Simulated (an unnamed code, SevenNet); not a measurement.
LaSi2 (I4₁/amd, No. 141): lattice constant a by level of theory

No measured value is used here.

| level (code) | value (Å) |
|---|---|
| SevenNet-l3i5 | 4.335 |
| LDA (unnamed code) | 4.235 |
| PBE (unnamed code) | 4.333 |
| PBEsol (unnamed code) | 4.261 |
| PBE-D4 (unnamed code) | ___ |

Task: What belongs in the gaps?

Result: 
- PBE-D4 (unnamed code), value (Å): 4.267

The unnamed code's density-functional and Hartree–Fock values are scalar-relativistic unless marked +SOC, with PAW data made under PBE.

Machine-learned potentials (SevenNet-l3i5) are trained on DFT data: a solid inside that data is no test of them.
